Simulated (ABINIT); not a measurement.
**Worked example: self-consistent single point of Ba (Im-3m, 1 atom in the cell) in ABINIT**

Method of the run: PBE, norm-conserving pseudopotentials (PseudoDojo nc-sr-05 PBE standard) (plane waves; ABINIT).

This input was run:

```
# Ba, PseudoDojo nc-sr-05 PBE standard
pp_dirpath "./"
pseudos "Ba.upf"
acell 4.3439695690 4.3439695690 4.3439695690 Angstrom
rprim
        -0.5773502692    0.5773502692    0.5773502692
         0.5773502692   -0.5773502692    0.5773502692
         0.5773502692    0.5773502692   -0.5773502692
natom 1
ntypat 1
znucl 56
typat 1
xcart
         0.0000000000    0.0000000000    0.0000000000
      Angstrom
ecut 56 Ry
occopt 7
tsmear 0.00367493
nband 10
kptopt 1
ngkpt 8 8 8
nshiftk 1
shiftk 0 0 0
nstep 100
tolvrs 1.0e-11
prtwf 0
prtden 0
```

Output (repeated stretches shortened):

```
 Symmetries : space group Im -3 m (#229); Bravais cI (body-center cubic)

 -outvars: echo values of preprocessed input variables --------
            acell      8.2089128150E+00  8.2089128150E+00  8.2089128150E+00 Bohr
             ecut      2.80000000E+01 Hartree
              ixc     -101130
         kptrlatt        8    0    0      0    8    0      0    0    8
          kptrlen      6.56713025E+01
            natom           1
            nband          10
            ngfft          40      40      40
             nkpt          29
            nstep         100
             nsym          48
           ntypat           1
           occopt           7
            rprim     -5.7735026920E-01  5.7735026920E-01  5.7735026920E-01
                       5.7735026920E-01 -5.7735026920E-01  5.7735026920E-01
                       5.7735026920E-01  5.7735026920E-01 -5.7735026920E-01
          spgroup         229
           tolvrs      1.00000000E-11
           tsmear      3.67493000E-03 Hartree
            typat      1
            znucl       56.00000

== DATASET  1 ==================================================================

 Real(R)+Recip(G) space primitive vectors, cartesian coordinates (Bohr,Bohr^-1):
 R(1)= -4.7394180  4.7394180  4.7394180  G(1)=  0.0000000  0.1054982  0.1054982
 R(2)=  4.7394180 -4.7394180  4.7394180  G(2)=  0.1054982  0.0000000  0.1054982
 R(3)=  4.7394180  4.7394180 -4.7394180  G(3)=  0.1054982  0.1054982  0.0000000
 Unit cell volume ucvol=  4.2582881E+02 bohr^3
 Angles (23,13,12)=  1.09471221E+02  1.09471221E+02  1.09471221E+02 degrees

 getcut: wavevector=  0.0000  0.0000  0.0000  ngfft=  40  40  40
         ecut(hartree)=     28.000   => boxcut(ratio)=   2.04692

12 -101130 3 -1 1950                          pspcod,pspxc,lmax,lloc,mmax
     nproj     2     2     2     2

   2.31706831E+02                                ecore*ucvol(ha*bohr**3)

_setup2: Arith. and geom. avg. npw (full set) are    3013.943    3013.936

--- !BeginCycle
solver: {iscf: 7, nstep: 100, nline: 4, wfoptalg: 0, }
tolerances: {tolvrs: 1.00E-11, }
...

     iter   Etot(hartree)      deltaE(h)  residm     vres2
 ETOT  1  -27.991237861664    -2.799E+01 4.425E-02 8.190E-01
 ETOT  2  -27.998679763614    -7.442E-03 2.535E-03 9.093E-02
 ETOT  3  -27.998698676076    -1.891E-05 1.350E-03 6.016E-03
 ETOT  4  -27.998700599121    -1.923E-06 6.906E-04 3.167E-04
 ETOT  5  -27.998700842895    -2.438E-07 3.867E-04 5.269E-06
 ETOT  6  -27.998700877871    -3.498E-08 2.277E-04 4.222E-07
 ETOT  7  -27.998700883750    -5.879E-09 1.013E-04 1.235E-08
 ETOT  8  -27.998700884760    -1.010E-09 8.612E-05 1.223E-09
 ETOT  9  -27.998700884938    -1.781E-10 3.963E-05 7.302E-10
 ETOT 10  -27.998700884970    -3.163E-11 3.678E-05 3.044E-11
 ETOT 11  -27.998700884976    -5.937E-12 1.729E-05 1.174E-11
 ETOT 12  -27.998700884977    -9.983E-13 1.663E-05 4.267E-13

 At SCF step   12       vres2   =  4.27E-13 < tolvrs=  1.00E-11 =>converged.

 Cartesian components of stress tensor (hartree/bohr^3)
  sigma(1 1)=  1.32195849E-06  sigma(3 2)=  0.00000000E+00
  sigma(2 2)=  1.32195849E-06  sigma(3 1)=  0.00000000E+00
  sigma(3 3)=  1.32195849E-06  sigma(2 1)=  0.00000000E+00

 ----iterations are completed or convergence reached----

 reduced coordinates (array xred) for    1 atoms
       0.000000000000      0.000000000000      0.000000000000
 cartesian forces (eV/Angstrom) at end:
    1     -0.00000000000000    -0.00000000000000    -0.00000000000000
 frms,max,avg= 0.0000000E+00 0.0000000E+00   0.000E+00  0.000E+00  0.000E+00 e/A
 length scales=  8.208912814999  8.208912814999  8.208912814999 bohr
              =  4.343969569000  4.343969569000  4.343969569000 angstroms
 Fermi (or HOMO) energy (hartree) =   0.16009   Average Vxc (hartree)=  -0.27739
 Eigenvalues (hartree) for nkpt=  29  k points:
 kpt#   1, nband= 10, wtk=  0.00195, kpt=  0.0000  0.0000  0.0000 (reduced coord)
  -0.90072   -0.34733   -0.34733   -0.34733    0.06033    0.22866    0.22866    0.22866
   0.28003    0.28003
      occupation numbers for kpt#   1
   2.00000    2.00000    2.00000    2.00000    2.00000    0.00000    0.00000    0.00000
   0.00000    0.00000
 prteigrs : prtvol=0 or 1, do not print more k-points.

--- !EnergyTerms
comment             : Components of total free energy in Hartree
kinetic             :  6.47737599579494E+00
hartree             :  4.29753785847231E+00
xc                  : -6.52786958451137E+00
Ewald energy        : -1.91966262070701E+01
psp_core            :  5.44131414147075E-01
local_psp           : -1.74599359242978E+01
non_local_psp       :  3.86684820548229E+00
internal            : -2.79985382419827E+01
'-kT*entropy'       : -1.62642993953240E-04
total_energy        : -2.79987008849766E+01
total_energy_eV     : -7.61883397362421E+02
band_energy         : -3.65864242282197E+00
...

-Cartesian components of stress tensor (GPa)         [Pressure= -3.8893E-02 GPa]
- sigma(1 1)=  3.88933550E-02  sigma(3 2)=  0.00000000E+00
- sigma(2 2)=  3.88933550E-02  sigma(3 1)=  0.00000000E+00
- sigma(3 3)=  3.88933550E-02  sigma(2 1)=  0.00000000E+00

 Calculation completed.
```

The run converged in 12 iterations.

The starting cell has typed, rounded lattice constants, without a prior relaxation at this level. Its lattice was rescaled by a random factor within 2.5 % of one.
